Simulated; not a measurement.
Step 8 of a relaxation of a melt-quenched model of amorphous B76N76H2 on monolayer 1H MoS2 (0001). It is a model cell: composition and starting density were chosen by hand.

```xyz
202
Lattice="12.7386 0.0000 0.0000 0.0000 11.0320 0.0000 0.0000 0.0000 18.5173" Properties=species:S:1:pos:R:3 pbc="T T T"
Mo     0.1333     1.7853     1.8560
Mo     1.7114     4.5683     1.8507
Mo     0.1269     7.3012     1.8691
Mo     1.7151    10.0388     1.8328
Mo     3.3289     1.7504     1.8501
Mo     4.9632     4.5599     1.8999
Mo     3.3096     7.2919     1.8847
Mo     4.8998    10.0762     1.9234
Mo     6.4979     1.7874     1.9086
Mo     8.1108     4.5361     1.9129
Mo     6.5067     7.3136     1.9304
Mo     8.1054    10.0792     1.9511
Mo     9.6949     1.7958     1.8996
Mo    11.2759     4.5485     1.8770
Mo     9.6915     7.3100     1.9167
Mo    11.2790    10.0659     1.8892
S      1.7176     0.8600     0.2748
S      0.1280     3.6372     0.2995
S      1.7217     6.3947     0.2954
S     12.8459     9.1351     0.2933
S      4.9318     0.8538     0.3132
S      3.3443     3.6416     0.3371
S      4.9340     6.3994     0.3429
S      3.3398     9.1292     0.3242
S      8.0956     0.8649     0.3574
S      6.5285     3.6217     0.3342
S      8.0938     6.3863     0.3731
S      6.5141     9.1766     0.4119
S     11.2654     0.8690     0.3128
S      9.6814     3.6277     0.3268
S     11.2572     6.3889     0.3231
S      9.6681     9.1568     0.3632
S      1.7164     0.8134     3.3695
S      0.1329     3.6240     3.4227
S      1.7128     6.3844     3.4402
S      0.1402     9.1374     3.4310
S      4.8854     0.8938     3.4775
S      3.4151     3.6042     3.4235
S      4.9028     6.3977     3.4692
S      3.2799     9.1329     3.4457
S      8.1037     0.8966     3.4849
S      6.5214     3.6211     3.4781
S      8.1069     6.3816     3.4843
S      6.4931     9.1578     3.5019
S     11.3009     0.8761     3.4423
S      9.7144     3.6285     3.4700
S     11.2942     6.3807     3.4533
S      9.7140     9.1493     3.4877
B      4.2123     1.1425     7.5013
B     11.0340     7.7469     8.0770
B      3.2645     9.5844    11.3515
B      3.9453     1.6691    14.9509
B      8.3549     9.2568    11.7411
B      4.7146     2.8180    11.8687
B      7.8909     0.2974    10.7655
B      3.0206     4.9051     6.5925
B     10.3438     7.5448    12.5000
B      7.7911     3.3012    12.6551
B      8.5599     6.9576    11.0535
B      1.0980     3.0948     6.0040
B      4.0478     6.1023    14.1362
B     12.2890     0.9825     7.3543
B      1.5540     2.4386    14.6476
B     11.9055     8.2272    10.4320
B      5.5608     1.3481    11.4248
B     12.1262    10.5376    13.2301
B      9.7102    10.3117    13.5275
B      3.4331     3.1688     5.2105
B      9.8891     3.7398    13.6944
B     11.9167     3.7917    10.7766
B      1.0358     3.0446    12.4760
B     10.6768     1.9263     9.6263
B     12.5413     4.5362    14.1528
B      9.2756     6.0112     8.7767
B      1.8976     1.6772     6.6631
B      7.9077    10.5559     7.4819
B      9.6276     1.2658     7.5164
B      0.8143     4.9324     7.5390
B     10.2340     5.4855    14.0452
B      7.2577     9.2756     9.2349
B      4.1015     7.6906     9.9261
B      7.6932     4.7540    14.6914
B      4.2837     5.1400    12.5845
B     10.4252    10.0436     7.2078
B      7.6921     7.0542    15.9833
B      8.9569     3.3760     8.5617
B      3.0661     1.0612    11.2775
B     12.3379     6.8599    15.3113
B      3.4927    10.3414    15.6169
B     10.1602     7.5290    15.1123
B      7.1730     4.3483     8.5705
B      2.3669     6.6138     8.3225
B      1.2848     1.9452    10.8620
B      6.2027     7.3725     8.2049
B      6.0814     9.1081    16.0825
B      0.7596     9.9690    11.2253
B      4.2531     7.9732    12.4785
B      4.3794     8.3779    14.9450
B      4.3440     7.2332     7.0354
B      1.0802    10.7452    15.1062
B     10.4457     0.2443    11.2702
B     11.4088     9.3462    15.1599
B      5.8269     6.6508    15.7239
B      5.2811     3.3984     6.9923
B      6.9677     1.7891     7.8233
B      5.3903     9.7961     7.4649
B      8.7596     9.1548    15.5234
B      6.1993     4.3217    10.9115
B      6.3091     6.3676    10.0774
B      9.6836     2.3351    11.5752
B      1.2714     0.8091    13.0362
B      2.1999     8.9247     9.4650
B      7.2482     2.4335    10.2480
B     10.9548     6.3527    10.4863
B      3.4517     9.7614     7.5796
B      5.9696     2.7986    13.9263
B     -0.0895     5.9890     9.3753
B      1.8550     0.4060     8.7026
B      3.9915    10.4565    13.3895
B      6.0594     5.5479     6.8178
B     12.2029    10.7854     9.4947
B      8.7368     8.1920     7.7629
B      7.5303    10.1280    14.1151
B      3.8506     3.5703    14.7992
N      7.4877     7.9224     8.5200
N      7.3545     9.8270    15.4177
N      0.0566     5.6857    14.9939
N      4.1925     8.9316    13.6093
N     11.8121     7.2468     9.2428
N      4.1910     6.5746    12.7613
N      7.0293     3.7504    13.8277
N      3.5563    10.7988    12.0515
N      9.9967     2.3608     8.4284
N      9.1564     4.6749    14.5840
N      9.1703     2.8769    12.8131
N      5.7842     6.8387     6.8183
N      0.4250     3.1089    11.1397
N      9.9496     9.7628    14.8552
N      4.3665     8.6445     7.2577
N      6.4171     4.3166     7.1797
N      6.5002     7.7623    16.3762
N      4.4177    10.8082     7.2389
N      0.2647     0.3014     8.3933
N      5.4666     2.0341     7.4415
N      8.7075     4.7365     8.3775
N      9.0062     9.5896     7.3635
N     12.4184    10.1796    14.6194
N      8.2798    10.1910    12.9980
N      9.1336     0.9488    11.1462
N     11.9186     5.1624    10.2904
N      1.9557     0.9615    10.1349
N      3.7446     4.7231    13.9381
N      4.0862     3.9482     6.2925
N      1.9882     1.8626    12.2421
N     12.3795     9.5543    10.3271
N      8.1287     0.9464     7.3399
N      1.9586     9.3511    10.8311
N      7.1269     6.8077    11.1760
N     10.6859     2.9175    10.7557
N      2.1173    10.1314    15.8238
N      4.0114     0.2874    14.5561
N      1.1047     1.0653    14.4277
N      1.1209     5.8386     8.5506
N     11.5042     7.9650    15.6209
N      2.3478     9.9329     8.4586
N      0.3854     1.9446     6.6092
N      5.3431     7.2031     9.3747
N      8.9302     7.7802    15.8636
N      2.7263     1.3421     7.7315
N      4.6655     9.3809    15.9985
N      4.2276     8.4978    11.1478
N      4.5246     6.9124    15.2059
N     10.2072     6.8921    13.8053
N      6.4034     4.9923     9.6620
N     11.1852     0.5812    10.0585
N      5.0146     2.7021    14.9918
N      0.7902     3.4762    13.8124
N     11.1807     4.4437    13.5778
N      9.0617     8.0546    11.9275
N      9.4952     6.2647    10.2062
N      9.7229     7.1426     7.8629
N      0.5501    10.7653    12.4074
N      1.5320     4.4677     6.4531
N      7.0686     5.8121    15.4638
N      2.2727     2.3935     5.4520
N      6.6510    10.1035     8.1446
N      4.2888     1.8724    10.8539
N      3.2266     6.2638     7.1908
N      2.7976     7.5930     9.2875
N     10.7680    10.6561    12.6089
N     10.7648     0.4477     7.1170
N      6.7278     1.1013    10.5593
N      4.9400     4.2720    11.6786
N      5.5576     1.9954    12.7394
N      7.4978     2.8166     8.8224
N      7.7844     9.8220    10.5070
N      7.3063     3.4243    11.2916
N      2.8205     2.6274    15.2479
N     11.4104     7.4280    11.5331
N     11.3884     8.9861     7.4289
H      6.6984     7.5329    11.7355
H     12.3539     9.2876     7.5241
```

The numbers are results of PBE, scalar-relativistic without spin-orbit coupling (plane waves to 420 eV, PAW), not measurements. Sampling: the zone centre alone; Fermi-Dirac width 0.05 eV; no spin polarisation.

Question: Predict the force on each atom.

Answer: 
| atom | Fx | Fy | Fz |
|---|---|---|---|
| Mo1 | 0.05 | 0.00 | 0.03 |
| Mo2 | 0.01 | -0.02 | 0.00 |
| Mo3 | 0.02 | 0.02 | 0.01 |
| Mo4 | 0.02 | -0.01 | -0.01 |
| Mo5 | -0.01 | 0.01 | 0.06 |
| Mo6 | 0.02 | 0.03 | 0.01 |
| Mo7 | 0.01 | 0.00 | 0.01 |
| Mo8 | -0.01 | -0.02 | -0.02 |
| Mo9 | 0.00 | 0.00 | 0.01 |
| Mo10 | -0.02 | 0.01 | 0.00 |
| Mo11 | -0.02 | 0.01 | -0.03 |
| Mo12 | -0.04 | -0.02 | -0.01 |
| Mo13 | -0.01 | -0.01 | 0.01 |
| Mo14 | 0.00 | -0.01 | 0.01 |
| Mo15 | -0.01 | 0.01 | -0.01 |
| Mo16 | 0.02 | -0.03 | 0.01 |
| S17 | 0.00 | -0.02 | -0.02 |
| S18 | 0.01 | -0.01 | 0.01 |
| S19 | 0.01 | 0.00 | 0.00 |
| S20 | 0.02 | 0.02 | -0.01 |
| S21 | 0.00 | -0.02 | 0.00 |
| S22 | -0.01 | -0.01 | -0.03 |
| S23 | 0.01 | 0.00 | 0.01 |
| S24 | 0.00 | 0.02 | -0.02 |
| S25 | 0.01 | 0.00 | -0.01 |
| S26 | 0.00 | -0.01 | 0.00 |
| S27 | 0.01 | 0.00 | 0.01 |
| S28 | -0.02 | 0.04 | -0.01 |
| S29 | 0.00 | 0.00 | 0.01 |
| S30 | 0.00 | 0.00 | 0.01 |
| S31 | 0.00 | 0.00 | 0.01 |
| S32 | 0.01 | 0.00 | -0.01 |
| S33 | 0.02 | 0.02 | 0.01 |
| S34 | 0.00 | 0.01 | -0.03 |
| S35 | 0.01 | 0.00 | -0.02 |
| S36 | 0.01 | 0.02 | 0.01 |
| S37 | -0.02 | 0.01 | 0.02 |
| S38 | -0.01 | 0.03 | -0.26 |
| S39 | 0.02 | -0.01 | -0.01 |
| S40 | 0.01 | 0.01 | 0.03 |
| S41 | -0.01 | 0.00 | 0.00 |
| S42 | 0.00 | 0.00 | -0.02 |
| S43 | 0.00 | 0.01 | -0.01 |
| S44 | 0.00 | 0.01 | 0.01 |
| S45 | 0.00 | 0.00 | 0.01 |
| S46 | -0.01 | 0.00 | 0.00 |
| S47 | -0.01 | 0.01 | 0.00 |
| S48 | -0.01 | 0.00 | -0.01 |
| B49 | 0.01 | -0.09 | 0.04 |
| B50 | -0.15 | 0.07 | -0.06 |
| B51 | -0.04 | 0.02 | 0.11 |
| B52 | 0.00 | 0.05 | -0.05 |
| B53 | 0.12 | 0.01 | 0.16 |
| B54 | 0.00 | 0.16 | -0.08 |
| B55 | 0.00 | 0.07 | 0.01 |
| B56 | -0.09 | 0.06 | 0.05 |
| B57 | -0.01 | 0.05 | -0.10 |
| B58 | 0.06 | -0.01 | 0.09 |
| B59 | 0.06 | -0.10 | -0.02 |
| B60 | 0.01 | 0.09 | 0.01 |
| B61 | 0.01 | 0.11 | -0.08 |
| B62 | -0.05 | -0.01 | 0.02 |
| B63 | -0.10 | -0.06 | -0.16 |
| B64 | 0.04 | 0.01 | 0.04 |
| B65 | -0.01 | -0.14 | 0.05 |
| B66 | -0.07 | -0.03 | 0.01 |
| B67 | -0.11 | -0.02 | -0.01 |
| B68 | -0.05 | -0.08 | 0.29 |
| B69 | -0.07 | -0.08 | -0.08 |
| B70 | -0.01 | -0.01 | 0.01 |
| B71 | 0.00 | 0.03 | 0.12 |
| B72 | -0.06 | 0.02 | 0.01 |
| B73 | 0.08 | 0.04 | -0.07 |
| B74 | 0.05 | 0.03 | 0.05 |
| B75 | 0.03 | -0.10 | 0.19 |
| B76 | 0.00 | 0.05 | 0.00 |
| B77 | -0.05 | 0.00 | 0.01 |
| B78 | -0.18 | 0.05 | 0.08 |
| B79 | 0.05 | -0.08 | 0.13 |
| B80 | 0.04 | -0.03 | -0.02 |
| B81 | -0.06 | 0.06 | 0.06 |
| B82 | -0.04 | -0.07 | -0.08 |
| B83 | 0.05 | -0.12 | 0.02 |
| B84 | 0.00 | -0.05 | -0.10 |
| B85 | -0.03 | 0.03 | -0.09 |
| B86 | -0.08 | 0.06 | 0.05 |
| B87 | 0.38 | -0.15 | -0.29 |
| B88 | 0.33 | -0.49 | -0.07 |
| B89 | -0.03 | 0.03 | -0.05 |
| B90 | -0.02 | -0.14 | -0.11 |
| B91 | 0.05 | -0.01 | -0.08 |
| B92 | 0.04 | -0.05 | 0.04 |
| B93 | -0.08 | -0.01 | -0.03 |
| B94 | 0.06 | 0.15 | 0.04 |
| B95 | 0.07 | 0.11 | -0.12 |
| B96 | -0.06 | 0.06 | 0.12 |
| B97 | 0.05 | -0.05 | 0.13 |
| B98 | -0.02 | 0.00 | 0.00 |
| B99 | 0.02 | 0.03 | 0.07 |
| B100 | -0.09 | 0.01 | -0.08 |
| B101 | 0.05 | 0.01 | 0.04 |
| B102 | -0.16 | 0.13 | -0.02 |
| B103 | 0.04 | 0.03 | 0.01 |
| B104 | 0.10 | 0.07 | 0.05 |
| B105 | 0.02 | 0.00 | 0.02 |
| B106 | -0.07 | 0.03 | 0.02 |
| B107 | -0.07 | 0.07 | -0.06 |
| B108 | 0.06 | 0.02 | 0.16 |
| B109 | -0.08 | -0.05 | -0.03 |
| B110 | -0.06 | 0.05 | 0.05 |
| B111 | 0.03 | -0.02 | 0.22 |
| B112 | -0.08 | -0.10 | 0.05 |
| B113 | 0.01 | -0.03 | 0.07 |
| B114 | 0.02 | 0.31 | -0.51 |
| B115 | 0.10 | -0.02 | 0.02 |
| B116 | -0.04 | 0.04 | -0.05 |
| B117 | 0.27 | -0.10 | -0.19 |
| B118 | -0.03 | -0.01 | 0.04 |
| B119 | 0.05 | -0.04 | 0.04 |
| B120 | 0.16 | -0.65 | -0.40 |
| B121 | -0.02 | 0.02 | 0.03 |
| B122 | 0.08 | 0.03 | 0.02 |
| B123 | -0.20 | 0.04 | -0.10 |
| B124 | -0.05 | -0.13 | -0.02 |
| N125 | -0.24 | -0.04 | 0.01 |
| N126 | 0.05 | -0.11 | 0.32 |
| N127 | -0.27 | 0.45 | 0.04 |
| N128 | 0.01 | -0.04 | 0.02 |
| N129 | 0.02 | -0.26 | 0.40 |
| N130 | -0.12 | -0.08 | -0.07 |
| N131 | 0.05 | -0.01 | 0.00 |
| N132 | -0.07 | 0.00 | -0.12 |
| N133 | 0.08 | -0.02 | -0.01 |
| N134 | 0.04 | 0.10 | -0.07 |
| N135 | 0.06 | 0.02 | -0.07 |
| N136 | -0.06 | 0.40 | 0.33 |
| N137 | 0.06 | 0.13 | -0.05 |
| N138 | 0.06 | 0.05 | 0.06 |
| N139 | -0.01 | 0.04 | 0.02 |
| N140 | -0.12 | 0.09 | 0.20 |
| N141 | 0.05 | -0.06 | 0.10 |
| N142 | -0.02 | 0.03 | -0.06 |
| N143 | 0.07 | 0.00 | -0.07 |
| N144 | -0.03 | 0.00 | -0.02 |
| N145 | -0.04 | -0.11 | -0.01 |
| N146 | 0.00 | 0.02 | 0.03 |
| N147 | 0.17 | 0.05 | -0.02 |
| N148 | 0.24 | -0.05 | -0.18 |
| N149 | 0.02 | 0.01 | -0.02 |
| N150 | -0.14 | 0.07 | -0.01 |
| N151 | 0.14 | -0.03 | -0.04 |
| N152 | 0.07 | 0.16 | 0.06 |
| N153 | 0.04 | -0.06 | -0.15 |
| N154 | -0.57 | 0.07 | 0.26 |
| N155 | 0.18 | 0.15 | -0.11 |
| N156 | -0.02 | -0.01 | -0.02 |
| N157 | 0.04 | 0.08 | -0.02 |
| N158 | 0.07 | -0.31 | -0.06 |
| N159 | -0.02 | -0.10 | -0.01 |
| N160 | 0.18 | -0.03 | 0.04 |
| N161 | -0.03 | -0.01 | 0.10 |
| N162 | 0.06 | -0.01 | 0.07 |
| N163 | 0.11 | 0.16 | -0.03 |
| N164 | -0.13 | -0.04 | -0.02 |
| N165 | 0.00 | 0.07 | -0.04 |
| N166 | 0.02 | 0.05 | -0.05 |
| N167 | 0.07 | -0.06 | -0.09 |
| N168 | 0.04 | -0.08 | -0.05 |
| N169 | 0.03 | -0.02 | -0.11 |
| N170 | -0.11 | -0.01 | 0.02 |
| N171 | -0.03 | 0.06 | -0.09 |
| N172 | -0.01 | -0.04 | -0.07 |
| N173 | 0.09 | 0.19 | -0.04 |
| N174 | -0.03 | 0.02 | -0.15 |
| N175 | 0.00 | -0.06 | 0.01 |
| N176 | 0.07 | -0.02 | 0.11 |
| N177 | 0.05 | 0.00 | -0.06 |
| N178 | -0.05 | -0.07 | 0.25 |
| N179 | -0.13 | -0.01 | -0.06 |
| N180 | -0.20 | -0.05 | 0.34 |
| N181 | 0.10 | -0.02 | 0.03 |
| N182 | 0.04 | -0.11 | -0.18 |
| N183 | 0.04 | -0.03 | -0.04 |
| N184 | -0.04 | -0.02 | 0.15 |
| N185 | -0.03 | -0.03 | -0.07 |
| N186 | -0.01 | 0.03 | 0.01 |
| N187 | -0.07 | -0.08 | 0.08 |
| N188 | 0.06 | -0.05 | -0.04 |
| N189 | 0.05 | 0.05 | -0.01 |
| N190 | 0.01 | 0.04 | -0.09 |
| N191 | 0.04 | -0.02 | 0.00 |
| N192 | 0.05 | 0.11 | -0.03 |
| N193 | 0.01 | 0.06 | 0.08 |
| N194 | -0.01 | -0.03 | -0.09 |
| N195 | -0.06 | -0.02 | -0.07 |
| N196 | 0.01 | 0.01 | -0.01 |
| N197 | -0.02 | -0.10 | -0.14 |
| N198 | 0.13 | 0.03 | 0.04 |
| N199 | -0.18 | -0.07 | 0.04 |
| N200 | -0.18 | -0.11 | 0.00 |
| H201 | -0.08 | 0.28 | 0.18 |
| H202 | 0.17 | 0.09 | 0.04 |
(forces in eV/Å)
